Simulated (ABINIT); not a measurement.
A self-consistent single point of LaCuSeO (P4/nmm, 8 atoms in the cell) with ABINIT.

Computed with PBEsol, PAW (JTH v2.0 PBE PAW, files made for PBE) (plane waves; ABINIT).

The change in words: lattice scaled by 0.98. Reference geometry:
```yaml
crystal:
  lattice:
    - [4.06951, 0.00000, 0.00000]
    - [0.00000, 4.06951, 0.00000]
    - [0.00000, 0.00000, 8.82454]
  atoms:
    - { symbol: La, position: [0.00000, 0.50000, 0.85998] }
    - { symbol: La, position: [0.50000, 0.00000, 0.14002] }
    - { symbol: Cu, position: [0.50000, 0.50000, 0.50000] }
    - { symbol: Cu, position: [0.00000, 0.00000, 0.50000] }
    - { symbol: Se, position: [0.00000, 0.50000, 0.33079] }
    - { symbol: Se, position: [0.50000, 0.00000, 0.66921] }
    - { symbol: O, position: [0.50000, 0.50000, 0.00000] }
    - { symbol: O, position: [0.00000, 0.00000, 0.00000] }
```

Reference input (self-consistent single point, DFT, PBEsol, plane waves, PAW (JTH v2.0 PBE PAW, files made for PBE)): pseudos = [La.GGA_PBE-JTH.xml, Cu.GGA_PBE-JTH.xml, Se.GGA_PBE-JTH.xml, O.GGA_PBE-JTH.xml]; ecut = 30 Ha; pawecutdg = 60 Ha; pawxcdev = 0; ixc = -116133; occopt = 1; ngkpt = 5 5 3; nshiftk = 1; shiftk = 0 0 0; potentials = JTH v2.0 PBE PAW; nband = 45; kptopt = 1. This run's input differs from it in these lines:

```diff
@@ -5,5 +5,5 @@
 rprim
-         7.6902593614    0.0000000000    0.0000000000
-         0.0000000000    7.6902593614    0.0000000000
-         0.0000000000    0.0000000000   16.6759637758
+         7.5364545521    0.0000000000    0.0000000000
+         0.0000000000    7.5364545521    0.0000000000
+         0.0000000000    0.0000000000   16.3424441223
 natom 8
```

Output (repeated stretches shortened):

```
--- !BeginCycle
solver: {iscf: 17, nstep: 100, nline: 4, wfoptalg: 10, }
tolerances: {tolvrs: 1.00E-10, }
...

     iter   Etot(hartree)      deltaE(h)  residm     nres2
 ETOT  1  -504.88427880545    -5.049E+02 2.374E+00 3.136E+03
 ETOT  2  -533.47644165600    -2.859E+01 1.714E+00 3.780E+03
 ETOT  3  -510.37337274162     2.310E+01 2.232E+00 1.157E+03
 ETOT  4  -511.26121250675    -8.878E-01 4.249E-01 3.202E+02
 ETOT  5  -512.38815100774    -1.127E+00 7.269E-02 2.818E+02
   [... 36 lines left out ...]
 ETOT 42  -511.54924820338     3.240E-10 2.272E-05 3.673E-08
 ETOT 43  -511.54924820342    -4.394E-11 1.464E-05 6.187E-09
 ETOT 44  -511.54924820340     2.211E-11 1.685E-05 1.544E-09
 ETOT 45  -511.54924820340     4.036E-12 1.072E-05 6.132E-11
 At SCF step   45       nres2   =  6.13E-11 < tolvrs=  1.00E-10 =>converged.

 Cartesian components of stress tensor (hartree/bohr^3)
  sigma(1 1)= -1.06639036E-04  sigma(3 2)=  0.00000000E+00
  sigma(2 2)= -1.06639036E-04  sigma(3 1)=  0.00000000E+00
  sigma(3 3)= -7.75396243E-05  sigma(2 1)=  0.00000000E+00

 ----iterations are completed or convergence reached----

 reduced coordinates (array xred) for    8 atoms
       0.000000000000      0.500000000000      0.859980000000
       0.500000000000      0.000000000000      0.140020000000
       0.500000000000      0.500000000000      0.500000000000
       0.000000000000      0.000000000000      0.500000000000
       0.000000000000      0.500000000000      0.330790000000
       0.500000000000      0.000000000000      0.669210000000
   [... lines left out ...]
 Fermi (or HOMO) energy (hartree) =   0.16794   Average Vxc (hartree)=  -0.41260
   [... lines left out ...]
local_psp           : -4.11089396299814E+02
total_energy        : -5.11549249762035E+02
total_energy_eV     : -1.39199629985697E+04
...

-Cartesian components of stress tensor (GPa)         [Pressure=  2.8521E+00 GPa]
- sigma(1 1)= -3.13742822E+00  sigma(3 2)=  0.00000000E+00
- sigma(2 2)= -3.13742822E+00  sigma(3 1)=  0.00000000E+00
- sigma(3 3)= -2.28129413E+00  sigma(2 1)=  0.00000000E+00

 Calculation completed.
```

The run converged in 45 iterations. Against the reference run the free energy goes down by 2.9 meV/atom, the pressure goes from -3.78 to 2.85 GPa, the largest force goes from 0.196 to 0.784 eV/Å and the gap on the mesh goes from 1.434 to 1.458 eV.

The starting cell comes from a database of computed structures (which also holds hypothetical and non-ambient phases and stackings), without a prior relaxation at this level. For this run, on top of that: lattice scaled by 0.98. The potentials were made for another functional than the one used.

Cost on one core of a shared machine: roughly 9 min.
